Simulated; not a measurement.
A structure of (Ta,Al)(N,C) alloy cell Al5Ta3C6N2 (rock salt start) off equilibrium:

```
CELL_PARAMETERS angstrom
      0.00184     4.36359     4.34774
      4.36466     0.00076     4.34881
      4.36542     4.36542     0.00000
ATOMIC_POSITIONS crystal
  Al 0.99644 0.99501 0.00541
  Al 0.99644 0.99501 0.50314
  Al 0.00100 0.49688 0.00106
  Ta 0.00803 0.48777 0.50210
  Al 0.50274 0.99586 0.00070
  Al 0.50047 0.99793 0.50080
  Ta 0.49797 0.49801 0.00123
  Ta 0.49797 0.49801 0.50278
  C  0.24925 0.24994 0.25095
  C  0.24925 0.24994 0.74985
  C  0.24848 0.75697 0.24728
  C  0.24665 0.75473 0.74931
  C  0.75471 0.24730 0.24900
  C  0.75100 0.24703 0.75099
  N  0.74981 0.76480 0.23563
  N  0.74981 0.76480 0.74976
```

Calculation: PBE (plane waves to 420 eV, PAW). No spin–orbit coupling; the runs are not spin-polarised. Its k-point mesh 6×6×6, Fermi–Dirac width 0.05 eV.

Question: What forces act on the atoms (eV/Å, in the order given), and what is the pressure?

Answer: 
```json
[
 {"atom": "Al1", "Fx": "-0.002", "Fy": "-0.186", "Fz": "0.449"},
 {"atom": "Al2", "Fx": "0.186", "Fy": "0.002", "Fz": "0.449"},
 {"atom": "Al3", "Fx": "-0.172", "Fy": "0.172", "Fz": "0.123"},
 {"atom": "Ta4", "Fx": "-0.745", "Fy": "0.745", "Fz": "0.251"},
 {"atom": "Al5", "Fx": "0.402", "Fy": "-0.402", "Fz": "0.294"},
 {"atom": "Al6", "Fx": "0.360", "Fy": "-0.360", "Fz": "0.238"},
 {"atom": "Ta7", "Fx": "0.051", "Fy": "0.036", "Fz": "-0.663"},
 {"atom": "Ta8", "Fx": "-0.036", "Fy": "-0.051", "Fz": "-0.663"},
 {"atom": "C9", "Fx": "0.160", "Fy": "-0.098", "Fz": "0.028"},
 {"atom": "C10", "Fx": "0.098", "Fy": "-0.160", "Fz": "0.028"},
 {"atom": "C11", "Fx": "-0.078", "Fy": "0.078", "Fz": "-0.306"},
 {"atom": "C12", "Fx": "-0.104", "Fy": "0.104", "Fz": "0.119"},
 {"atom": "C13", "Fx": "-0.003", "Fy": "0.003", "Fz": "0.056"},
 {"atom": "C14", "Fx": "0.117", "Fy": "-0.117", "Fz": "0.143"},
 {"atom": "N15", "Fx": "0.041", "Fy": "0.277", "Fz": "-0.272"},
 {"atom": "N16", "Fx": "-0.277", "Fy": "-0.041", "Fz": "-0.272"}
]
```

Pressure: -4.79 GPa.
